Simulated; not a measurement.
Start from MoTe2 in the 2H-MoS2 type structure (space group P6_3/mmc, No. 194; a = 3.542 Å, c = 14.182 Å; layered, stacked along the Cartesian z axis).

The other end (x = 1) is MoS₂ (space group P6_3/mmc, No. 194; layered, stacked along the Cartesian z axis): 18.08 Å³/atom, gap 1.01 eV.

The values are results of r2SCAN+rVV10 (PAW; 500 eV plane waves; no spin-orbit coupling), earlier PAW set, not measurements.

S replaces a fraction x of Te; each row is one arrangement (x, atoms in the cell, starting space group or random), fully relaxed.

One change was made to it. Results:

| quantity | base | after |
|---|---|---|
| volume per atom | 25.68 Å³ | 24.59 Å³ |
| mean first-shell distances | – | Te–Mo 2.714 Å (end compound 2.721 Å), S–Mo 2.468 Å (end compound 2.404 Å) |
| band gap | 0.87 eV | zero |

**Question.** Which of these changes matches the shifts?
A. x(S) = 0.125, 12 atoms, P3m1
B. x(S) = 0.875, 12 atoms, P3m1
C. x(S) = 0.75, 12 atoms, P-3m1

**Answer.** A, x(S) = 0.125, 12 atoms, P3m1. For comparison, the band gap in the other runs: x(S) = 0.75, 12 atoms, P-3m1 gives 0.34 eV; x(S) = 0.875, 12 atoms, P3m1 gives 0.13 eV.

Each cell is one ordered arrangement of few atoms, which overstates ordering effects compared with a random alloy. Spin-orbit coupling, missing from the scalar runs, can matter with Te. Stability against distortions was not tested. The final runs are not spin-polarised. A zero or small gap of Mo4Te7S and Mo4TeS7 can be the functional's error rather than a property of the material.
